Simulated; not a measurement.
**A computed series for MoGe2: pressure series**

Take MoGe₂ (space group I4/mmm, No. 139; a = 3.337 Å, c = 8.289 Å; a cell from a computed database, its experimental status unchecked) as the base.

Cell and atoms are relaxed at each pressure.

Levels (PAW, earlier PAW set): PBE (420 eV, scalar-relativistic without spin-orbit coupling); r2SCAN (500 eV, scalar-relativistic without spin-orbit coupling).

The base cell above is that of PBE; each level relaxes its own structures.

| case | c/a ratio, PBE | c/a ratio, r2SCAN |
|---|---|---|
| pressure −2 GPa | 2.484 | 2.468 |
| pressure −1 GPa | 2.484 | 2.468 |
| pressure 1.8 GPa | 2.484 | 2.469 |
| pressure 4.2 GPa | 2.484 | 2.470 |
| pressure 9 GPa | 2.485 | 2.471 |
| pressure 18 GPa | 2.487 | 2.475 |
| pressure 30 GPa | 2.490 | 2.480 |
| pressure 45 GPa | 2.494 | 2.485 |
| pressure 60 GPa | 2.499 | 2.491 |

PBE lies above r2SCAN in every row, by 0.008 to 0.016. Near ties aside, they put the cases in the same order.

Load acts through the strain it causes; cell and atoms are relaxed under it. Whether these cells are dynamically stable was not tested. No other phases were tried under pressure. All final runs are without spin polarisation.
